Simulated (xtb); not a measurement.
xtb 6.7.1, GFN2-xTB: Mg(NMe2)(k2OAc)(NH3)2 (CC1[O][Mg](<-[NH3])(<-[NH3])(<-[O]=1)[N](C)C), 25 atoms. The geometry is a generated start, not checked to be a minimum at this level.

```yaml
method: GFN2-xTB
"--acc": 1 (default)
"--etemp (K)": 300 (default)
detailed input (--input): "none: ANC optimiser, Lindh (1995) Hessian, microcycle=20, maxdispl=1.0, hlow=0.01 (default)"
basis_functions: 61
valence_electrons: 60
```

```xyz
25

Mg    -0.4356    -0.0732    -0.4386
N      1.0769    -0.8819     0.3393
C      1.6505    -0.4615     1.5865
C      1.9932    -1.7187    -0.3790
H      1.9290    -1.3294     2.2091
H      2.5654     0.1437     1.4480
H      0.9239     0.1354     2.1346
H      2.9354    -1.1979    -0.6406
H      2.2794    -2.6030     0.2196
H      1.5320    -2.0718    -1.3031
C     -1.5987     2.9848     1.4690
C     -1.2014     1.7722     0.6462
O     -1.6578     0.6562     0.9691
O     -0.4409     1.9205    -0.3313
H     -1.2447     3.8942     0.9933
H     -2.6799     3.0084     1.5789
H     -1.1565     2.8928     2.4583
N     -1.6819    -1.8541    -0.5928
H     -2.3650    -2.2122    -1.2493
H     -2.1512    -1.6222     0.2748
H     -1.0073    -2.5769    -0.3787
N      0.0459     0.1814    -2.5514
H     -0.4130     1.0276    -2.8658
H      0.1200    -0.4616    -3.3297
H      0.9824     0.4471    -2.2664
```

The structure is relaxed from this start with --opt LEVEL for the levels crude, sloppy, loose, lax, normal, tight, vtight, extreme, once each. Up to the end of the extreme run atoms move by at most 0.58 Å along an axis.

Question: What is the loosest level that ends within 1 meV of the extreme run, and how many cycles does it take?

Answer: tight: 46 cycles against 78, ending 0.34 meV above.

```
level    cycles  energy above the extreme run (meV)  gradient norm (eV/Å)
-------  ------  ----------------------------------  --------------------
crude         1                                  20                  0.16
sloppy        1                                  20                  0.16
loose         1                                  20                  0.16
lax          10                                  11                  0.12
normal       31                                 1.4                 0.026
tight        46                                0.34                 0.015
vtight       68                               0.021                0.0029
extreme      78                                   —                0.0022
```
